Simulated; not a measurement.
Consider a (001) superlattice of 6 double layers of AlAs and 6 of ZnSe (both in the zinc blende type), in-plane lattice that of AlAs; at each interface one plane holds the two anions half and half, in a 1x2 pattern; the cell holds Se12As12Al12Zn12.

The numbers are results of PBE (plane waves to 420 eV, PAW), not measurements. Spin–orbit coupling is left out; PBE gaps are too small against experiment. Its k-point mesh 6×3×1, Fermi–Dirac width 0.01 eV.

Problem. Predict its period and gap.

Solution. 
| Property | Value |
|---|---|
| period | 34.41 Å |
| in-plane lattice vector | 4.051 Å |
| PBE gap of the superlattice over the mesh and listed points off it | 0.84 eV |
